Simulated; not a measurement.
Consider a (8,8) TiO2 nanotube.

Levels: PBE (plane waves to 420 eV, PAW); r2SCAN (plane waves to 500 eV, PAW). Unmarked values and the geometry are of the first. Mesh 1×1×12. No spin polarisation, so a magnetic state wasn't tested. It repeats along c; a and b span vacuum. A hypothetical model, rolled from the flat hexagonal 1T sheet (Ti octahedrally coordinated by O), not from an anatase or lepidocrocite layer. It keeps the symmetry and period of its start, so it need not be a minimum against all distortions. Buckling under compression is shut out by symmetry and the short period.

Problem. What do the calculations give?

Solution. period along the axis (48 atoms): 3.005 Å
mean diameter: 13.35 Å
radii of the innermost and outermost atoms: 5.71 and 7.60 Å
energy over the flat sheet: +64 meV/atom
PBE gap: 2.63 eV, indirect, from k = 0.312 × 2π/c to k = 0.052 × 2π/c
electron mass along the axis (PBE): 1.1 mₑ
hole mass along the axis (PBE): 1.0 mₑ
valence and conduction edges under the vacuum level (PBE): 7.49 and 4.86 eV
r2SCAN gap at this geometry: 3.00 eV
axial stiffness dF/dε: 589 nN
